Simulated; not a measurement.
Computed paths: interstitial Cu in corundum, charge state +1

Defect migration in corundum: interstitial Cu, charge state +1. Method: PBE, PAW (plane waves to 420 eV).

Settings: 270 host sites, the relaxed PBE lattice, the Γ point alone, smearing 0.01 eV, spin-restricted, no image-charge correction. Energies are static. The charge state is imposed; whether it is stable for some Fermi level was not computed. Sites that were not tried may lie lower.

Barriers: single points on a 2×2×2 k-point mesh shifted by half a step along c at the bands' geometries.

```csv
Route,Start site over the lowest site run (eV),Hop (Å),Forward barrier (eV),Backward barrier (eV),Neighbours at the start,Neighbours at the saddle,Saddle order,"Forward, on the band's own sampling (eV)"
"a concerted move, in which Cu travels most",0.00,2.96,1.63,0.70,2 Al at 2.21; 6 O at 2.09 Å,"Al at 2.27, Al at 2.34; O at 1.87, O at 1.88, O at 2.06, O at 2.22 Å",not checked,1.63
a direct jump of one Cu atom,0.00,3.53,2.27,2.27,2 Al at 2.21; 6 O at 2.09 Å,"Al at 2.09, Al at 2.20; O at 1.78, O at 1.87, O at 1.92, O at 2.18 Å",not checked,2.27
```

Paths come from CI-NEB runs. Of the routes that converged and passed our checks, the lowest saddle point lies 1.63 eV above the lowest of the sites run (a concerted move, in which Cu travels most); other sites, such as split forms, and other routes may lie lower. 

The whole set of runs took roughly 20 core-hours.
